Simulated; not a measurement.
Band offsets of MgSe less InP at a (110) junction, both in the zinc blende type (MgSe held in this type, which need not be the stable form) on the lattice of Ge, plain interfaces, from a 7/7 superlattice relaxed at PBE. Every level ran on that geometry; hybrids on coarser meshes.

Values marked by level come from PBE (plane waves to 420 eV, PAW); HSE06 (plane waves to 420 eV, PAW); HSE06 with spin-orbit coupling (plane waves to 420 eV, PAW). Geometries and values that name no level are of the first. Values not marked SOC have no spin–orbit coupling; PBE gaps are too small against experiment. Its k-point mesh 6×4×1, Fermi–Dirac width 0.01 eV. HSE06 ran on meshes of its own (5×4×5, 4×3×1, 4×3×4); its edges and gaps are taken over the mesh and over extra points off it, mostly where PBE has its edges.

| level | valence offset (eV) | conduction offset (eV) | alignment |
|---|---|---|---|
| PBE | -1.23 | – | – |
| HSE06 edges, PBE line-up | … | … | … |
| HSE06 | … | … | – |
| HSE06+SOC | … | … | … |

What belongs in the gaps?


- HSE06 edges, PBE line-up, valence offset (eV): -1.46
- HSE06 edges, PBE line-up, conduction offset (eV): +0.71
- HSE06 edges, PBE line-up, alignment: type I
- HSE06, valence offset (eV): -1.43
- HSE06, conduction offset (eV): +0.74
- HSE06+SOC, valence offset (eV): -1.37
- HSE06+SOC, conduction offset (eV): +0.72
- HSE06+SOC, alignment: type I

Against the last row, PBE's valence offset differs by +0.14 eV (PBE less that row).
